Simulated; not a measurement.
Take MoS2 in the 3R-MoS2 type structure (space group R3m, No. 160; a = 3.153 Å, c = 17.991 Å (hexagonal axes); layered, stacked along the Cartesian z axis) as the base.

(Cell as relaxed with PBE-D3(BJ).)

Levels (PAW): PBE-D3(BJ) (420 eV, without spin-orbit coupling); r2SCAN+rVV10 (500 eV, scalar-relativistic without spin-orbit coupling).

Each level relaxes its own structure.

```csv
base,PBE-D3(BJ),r2SCAN+rVV10
volume per atom,17.21 Å³,18.03 Å³
lattice parameter a,3.153 Å,3.175 Å
band gap,0.77 eV,1.02 eV
```

Perturbation: Ru takes the place of S on all its sites, then cell and atoms are relaxed.

```csv
quantity,PBE-D3(BJ),r2SCAN+rVV10
c/a ratio,7.213,(withheld)
shortest interatomic distance,2.676 Å,(withheld)
band gap,zero,(withheld)
```

Question: What does r2SCAN+rVV10 give?

Answer: 
- c/a ratio, r2SCAN+rVV10: 7.210
- shortest interatomic distance, r2SCAN+rVV10: 2.675 Å
- band gap, r2SCAN+rVV10: zero

PBE-D3(BJ)'s c/a ratio lies 0.0038 above r2SCAN+rVV10's; the two agree on the band gap. Neither level is exact; r2SCAN+rVV10 is the comparison here, not a measurement.

Stability against distortions was not tested. As relaxed here, MoRu2 is a hypothetical phase, not in the database extracts checked. The final runs are not spin-polarised. MoRu2 changed shape or symmetry markedly on relaxing and may have left the parent's structure type. The D3 term's C6 switches between coordination references near this geometry, which can add small steps to energies.
